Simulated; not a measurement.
Na2Te: response to strain

Consider Na2Te in the anti-fluorite structure (space group Fm-3m, No. 225; a = 7.246 Å). Axes: x, y, z lie along the cube axes.

Strains are applied to the cell and any free atomic positions relax; under biaxial strain the out-of-plane vector relaxes too.

The values are results of PBEsol, spin-orbit coupling left out, not measurements.

Candidates:
(a) biaxial strain +1.25 %, plane normal [111], relaxed out of plane
(b) biaxial strain +2.50 %, plane normal [111], relaxed out of plane
(c) biaxial strain +1.67 %, plane normal [111], relaxed out of plane

Q: Order them by out-of-plane strain, highest first.

A: (a) biaxial strain +1.25 %, plane normal [111], relaxed out of plane (-0.79 %), (c) biaxial strain +1.67 %, plane normal [111], relaxed out of plane (-1.08 %), (b) biaxial strain +2.50 %, plane normal [111], relaxed out of plane (-1.61 %)

Whether these cells are dynamically stable was not tested.
